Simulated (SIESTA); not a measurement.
## Several settings converged on NiSi2 (I4mm, 3 atoms in the cell)

```xyz
3
Lattice="0.0000 2.6969 2.6969 2.6969 0.0000 2.6969 2.6969 2.6969 0.0000" Properties=species:S:1:pos:R:3 pbc="T T T"
Si     1.3484     1.3484     1.3484
Si     4.0453     4.0453     4.0453
Ni     0.0000     0.0000     0.0500
```

Base method: GGA PBE, numerical atomic orbitals DZP, PseudoDojo PBE standard norm-conserving potentials (rewritten from UPF to PSML) run with SIESTA 5.4.2.

Base settings: XC.functional = GGA; XC.authors = PBE; potentials = PseudoDojo PBE standard; PAO.BasisSize = DZP; PAO.EnergyShift = 0.01 Ry; MeshCutoff = 350 Ry; kgrid.MonkhorstPack = 5 5 5; OccupationFunction = MP; OccupationMPOrder = 0; ElectronicTemperature = 100 meV.

Core times come from one kind of shared machine, to one figure; runs under 30 s give none.

**Shifted k-point meshes**

Only quantities that move along the ladder and can be compared are tabulated.

```csv
kgrid.MonkhorstPack,free energy less the last step's (meV/atom),pressure (GPa),largest difference of a force vector from the last step's (eV/Å),core time / last (rough)
2 2 2 shifted by 0.5 0.5 0.5,96.79,-0.12,0.820,–
4 4 4 shifted by 0.5 0.5 0.5,9.91,3.23,0.125,–
6 6 6 shifted by 0.5 0.5 0.5,0.05,2.92,0.046,0.1
8 8 8 shifted by 0.5 0.5 0.5,-0.90,3.73,0.022,0.1
10 10 10 shifted by 0.5 0.5 0.5,0.17,3.65,0.005,0.2
12 12 12 shifted by 0.5 0.5 0.5,0.32,3.62,0.020,0.2
15 15 15 shifted by 0.5 0.5 0.5,0.00,3.61,0.010,0.5
21 21 21 shifted by 0.5 0.5 0.5,0.00,3.57,0.000,1
```

Coarsest kgrid.MonkhorstPack that holds the forces within 0.005 eV/Å: not settled: the last two steps still differ by 0.010 eV/Å, over half the tolerance, so the ladder does not show it.

Coarsest kgrid.MonkhorstPack that holds the free energy within 5 meV/atom of the last step, with all finer ones: 6 6 6 shifted by 0.5 0.5 0.5, at about 0.1 of the last step's time; the step before is off by 9.9 meV/atom.

Coarsest kgrid.MonkhorstPack that holds the pressure within 0.5 GPa of the last step, with all finer ones: 8 8 8 shifted by 0.5 0.5 0.5, at about 0.1 of the last step's time; the step before is off by 0.66 GPa.

**The k-point mesh at a smearing width of 0.3 eV**

In this ladder: ElectronicTemperature = 300 meV.

Only quantities that move along the ladder and can be compared are tabulated.

| kgrid.MonkhorstPack | free energy less the last step's (meV/atom) | pressure (GPa) | largest difference of a force vector from the last step's (eV/Å) | core time / last (rough) |
|---|---|---|---|---|
| 4 4 4 | 33.63 | 4.12 | 0.005 | – |
| 5 5 5 | 13.84 | 4.05 | 0.014 | – |
| 6 6 6 | 0.79 | 4.14 | 0.002 | – |
| 12 12 12 | 0.21 | 3.57 | 0.001 | 0.3 |
| 17 17 17 | -0.04 | 3.62 | 0.000 | 0.8 |
| 21 21 21 | 0.00 | 3.62 | 0.000 | 1 |

Coarsest kgrid.MonkhorstPack that holds the pressure within 0.1 GPa of the last step, with all finer ones: 12 12 12, at about 0.3 of the last step's time; the step before is off by 0.53 GPa.

Coarsest kgrid.MonkhorstPack that holds the free energy within 1 meV/atom of the last step, with all finer ones: 6 6 6; the step before is off by 14 meV/atom.

Coarsest kgrid.MonkhorstPack that holds the forces within 0.01 eV/Å of the last step, with all finer ones: 6 6 6; the step before is off by 0.014 eV/Å.

**The width of Methfessel-Paxton smearing**

In this ladder: kgrid.MonkhorstPack = 8 8 8; OccupationMPOrder = 1.

Narrow widths need finer meshes than wide ones, so the last steps can hold mesh noise.

Only quantities that move along the ladder and can be compared are tabulated; pressure and forces are left out, as mesh noise rules them at narrow widths.

| ElectronicTemperature | free energy less the last step's (meV/atom) |
|---|---|
| 1000 meV | -0.13 |
| 500 meV | -2.20 |
| 300 meV | -1.22 |
| 200 meV | -0.67 |
| 100 meV | 0.00 |

State of the free energy at the end of the ladder: still drifting one way, by 1.2 meV/atom over the last two steps, so the last step is no safe reference.

On the base run: the starting cell has typed, rounded lattice constants, without a prior relaxation at this level. Its lattice was rescaled by up to half a per cent. One atom was moved a little off its site on purpose. Spin polarisation is off. Values carry the incompleteness of an atom-centred basis. In the base run, with a pressure of about 4 GPa the cell is away from its equilibrium volume at this level.

Left out of this page: 2 runs of the series outside the window shown, repeating another row's setting, or not comparable.
